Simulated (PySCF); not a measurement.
PySCF 2.14.0, HF/def2-svp: C[SiH2]C1=CC[SiH2]C1, 19 atoms. The geometry is a generated start, not checked to be a minimum at this level.

| Item | Value |
|---|---|
| task | energy |
| method | hf |
| basis | def2-svp |
| mol.max_memory | 7000 MB |
| mf.init_guess | minao (default) |
| mf.DIIS | CDIIS (default) |
| mf.diis_space | 8 (default) |
| mf.conv_tol | 1e-09 (default) |
| basis functions (reference run) | 166 |

```xyz
19

C      2.5943    -1.2488     0.7958
Si     1.6559    -0.8696    -0.7531
C      0.0054    -0.1197    -0.3758
C     -1.1632    -0.7966    -0.3726
C     -2.4391    -0.0516    -0.0469
Si    -1.8938     1.7478     0.2750
C     -0.0367     1.3658    -0.0472
H      2.0486    -1.9581     1.4257
H      2.7685    -0.3432     1.3849
H      3.5692    -1.6892     0.5655
H      1.4579    -2.1146    -1.5378
H      2.4310     0.0812    -1.5883
H     -1.2294    -1.8582    -0.5987
H     -2.9129    -0.4754     0.8431
H     -3.1348    -0.0981    -0.8896
H     -2.1328     2.1635     1.6835
H     -2.4468     2.6934    -0.7317
H      0.3172     1.9749    -0.8853
H      0.5412     1.5965     0.8536
```

The reference run uses exact four-centre integrals. Single runs; times are not shown.

Settings tried, all else as in the reference:
- density fitting, auxbasis = autoaux
- density fitting of J alone, exact K
- COSX exchange (sgx_fit, pjs) with fitted J, mf.with_df.grids_level_i = 1, mf.with_df.grids_level_f = 3
- density fitting
- COSX exchange (sgx_fit, pjs) with fitted J, mf.with_df.grids_level_i = 1, mf.with_df.grids_level_f = 1
- density fitting, auxbasis = def2-universal-jfit
- COSX exchange (sgx_fit, pjs) with fitted J, mf.with_df.grids_level_i = 1, mf.with_df.grids_level_f = 2 (default)

Task: Sort the settings: which keep to the reference within 0.10 meV/atom in energy, and which don't?

Result: Within it: COSX exchange (sgx_fit, pjs) with fitted J, mf.with_df.grids_level_i = 1, mf.with_df.grids_level_f = 1. At the edge (between 0.75 and 1.33 times the tolerance): density fitting. Outside: COSX exchange (sgx_fit, pjs) with fitted J, mf.with_df.grids_level_i = 1, mf.with_df.grids_level_f = 2 (default); COSX exchange (sgx_fit, pjs) with fitted J, mf.with_df.grids_level_i = 1, mf.with_df.grids_level_f = 3; density fitting of J alone, exact K; density fitting, auxbasis = autoaux; density fitting, auxbasis = def2-universal-jfit.

```csv
setting,energy against the reference
"COSX exchange (sgx_fit, pjs) with fitted J, mf.with_df.grids_level_i = 1, mf.with_df.grids_level_f = 1",−0.061 meV/atom
density fitting,+0.10 meV/atom
"COSX exchange (sgx_fit, pjs) with fitted J, mf.with_df.grids_level_i = 1, mf.with_df.grids_level_f = 2 (default)",−0.26 meV/atom
"COSX exchange (sgx_fit, pjs) with fitted J, mf.with_df.grids_level_i = 1, mf.with_df.grids_level_f = 3",−0.29 meV/atom
"density fitting of J alone, exact K",−0.30 meV/atom
"density fitting, auxbasis = autoaux",+0.36 meV/atom
"density fitting, auxbasis = def2-universal-jfit",+4800 meV/atom
```

Total energies are compared; such shifts often cancel in part in energy differences. sgx_fit (COSX, pjs=True) fits J as well, so its difference is the sum of the grid's shift in exchange and the fit's in Coulomb. The coarsest grid comes closest to the reference here only because these two shifts largely cancel; with finer grids the difference nears that of fitting J alone (−0.30 meV/atom). def2-universal-jfit is made for Coulomb alone and misses functions that exchange needs. Also tried and not ranked: density fitting, auxbasis = def2-universal-jkfit (same energy as a listed run); COSX exchange (sgx_fit, pjs) with fitted J, mf.with_df.grids_level_i = 1, mf.with_df.grids_level_f = 4 (cut by our time limit). The tolerance is a choice made for this comparison.
